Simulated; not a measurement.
A structure of (Ga,Al)2O3 alloy cell AlGa3O6 (beta-gallia start) off equilibrium:

```yaml
crystal:
  lattice:
    - [0.00009, -6.08234, 0.00006]
    - [11.95845, -0.00015, -2.93844]
    - [-0.00311, -0.00006, 5.82580]
  atoms:
    - { symbol: Al, position: [0.00212, 0.08658, 0.78983] }
    - { symbol: Ga, position: [0.49702, 0.08604, 0.78941] }
    - { symbol: Ga, position: [0.25000, 0.59573, 0.80153] }
    - { symbol: Ga, position: [0.74993, 0.59515, 0.80328] }
    - { symbol: Ga, position: [0.00284, 0.90475, 0.19861] }
    - { symbol: Ga, position: [0.49748, 0.90548, 0.19918] }
    - { symbol: Ga, position: [0.24983, 0.41489, 0.20997] }
    - { symbol: Ga, position: [0.75025, 0.41445, 0.21078] }
    - { symbol: Al, position: [0.00070, 0.66099, 0.31980] }
    - { symbol: Al, position: [0.49919, 0.66092, 0.32054] }
    - { symbol: Ga, position: [0.24827, 0.15746, 0.31124] }
    - { symbol: Ga, position: [0.75197, 0.15573, 0.30945] }
    - { symbol: Ga, position: [0.99968, 0.34227, 0.68834] }
    - { symbol: Ga, position: [0.50022, 0.34282, 0.68886] }
    - { symbol: Al, position: [0.24905, 0.83987, 0.67461] }
    - { symbol: Ga, position: [0.75080, 0.84132, 0.68680] }
    - { symbol: O, position: [0.00048, 0.15681, 0.09586] }
    - { symbol: O, position: [0.49999, 0.16120, 0.10482] }
    - { symbol: O, position: [0.25051, 0.66393, 0.12113] }
    - { symbol: O, position: [0.74958, 0.66673, 0.12170] }
    - { symbol: O, position: [0.01048, 0.83289, 0.88176] }
    - { symbol: O, position: [0.48968, 0.83583, 0.88091] }
    - { symbol: O, position: [0.25000, 0.33792, 0.89578] }
    - { symbol: O, position: [0.74997, 0.33845, 0.89609] }
    - { symbol: O, position: [0.00023, 0.16938, 0.56984] }
    - { symbol: O, position: [0.50004, 0.17182, 0.56205] }
    - { symbol: O, position: [0.25046, 0.67609, 0.56131] }
    - { symbol: O, position: [0.74938, 0.67350, 0.55751] }
    - { symbol: O, position: [0.00924, 0.82229, 0.43354] }
    - { symbol: O, position: [0.49071, 0.82313, 0.43409] }
    - { symbol: O, position: [0.24791, 0.32773, 0.43647] }
    - { symbol: O, position: [0.75242, 0.32710, 0.43627] }
    - { symbol: O, position: [0.99977, 0.50459, 0.26133] }
    - { symbol: O, position: [0.50028, 0.50426, 0.26120] }
    - { symbol: O, position: [0.24967, 0.99486, 0.25653] }
    - { symbol: O, position: [0.75055, 0.99134, 0.25111] }
    - { symbol: O, position: [0.00003, 0.50664, 0.74805] }
    - { symbol: O, position: [0.49999, 0.50643, 0.74688] }
    - { symbol: O, position: [0.24090, 0.99913, 0.74072] }
    - { symbol: O, position: [0.75835, 0.00347, 0.74283] }
```

The numbers are results of PBE (plane waves to 420 eV, PAW), not measurements. Scalar-relativistic, without spin–orbit coupling. Its k-point mesh 4×2×4, Fermi–Dirac width 0.01 eV.

Q: What forces act on the atoms (eV/Å, in the order given), and what is the pressure?

A: 
```csv
atom,Fx,Fy,Fz
Al1,-0.098,0.054,0.036
Ga2,-0.156,-0.072,0.021
Ga3,-0.022,0.014,-0.053
Ga4,-0.076,-0.022,-0.082
Ga5,0.074,0.005,0.059
Ga6,0.038,0.003,0.054
Ga7,0.225,0.001,0.024
Ga8,0.230,0.000,0.028
Al9,-0.033,-0.035,-0.044
Al10,0.003,0.029,-0.043
Ga11,0.009,-0.004,0.012
Ga12,0.032,-0.003,0.040
Ga13,0.002,-0.013,-0.019
Ga14,-0.040,0.003,-0.050
Al15,-0.012,-0.020,0.044
Ga16,-0.068,0.011,-0.089
O17,0.080,-0.006,-0.013
O18,0.090,0.011,0.023
O19,0.039,0.007,0.052
O20,0.078,0.000,0.064
O21,-0.078,0.047,-0.039
O22,-0.054,-0.035,-0.037
O23,-0.102,-0.004,-0.003
O24,-0.108,0.005,-0.001
O25,0.096,-0.006,-0.016
O26,0.145,0.000,-0.046
O27,0.001,-0.007,0.024
O28,0.032,-0.004,0.073
O29,-0.004,0.054,0.020
O30,0.031,-0.045,0.036
O31,-0.113,-0.021,-0.011
O32,-0.134,0.029,-0.001
O33,-0.136,0.003,0.046
O34,-0.152,-0.003,0.054
O35,-0.043,-0.037,0.037
O36,-0.029,0.028,0.043
O37,0.013,0.003,-0.043
O38,0.015,0.005,-0.041
O39,0.090,0.002,-0.079
O40,0.133,0.023,-0.082
```

Pressure: 0.22 GPa.
